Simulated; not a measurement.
**Band gap of CsPbI3 (yellow non-perovskite δ phase, Pnma, No. 62) at several levels of theory**

No measured value is used here.

```tsv
level (code)	value (eV)
LDA	2.34
PBE	2.50
PBEsol	?
r²SCAN	2.87
```

### Question
Some entries are withheld; supply them.

### Answer

- PBEsol, value (eV): 2.41

Computed values are for a static lattice. Levels without +SOC have no spin–orbit coupling; where heavier elements are present it shifts gaps, mostly down, and can invert bands.  Values are at a fixed cell, not relaxed at this level and not confirmed as the measured one. Cutoffs differ between the levels. The program's density-functional and Hartree–Fock values are scalar-relativistic unless marked +SOC, with PAW data made under PBE.
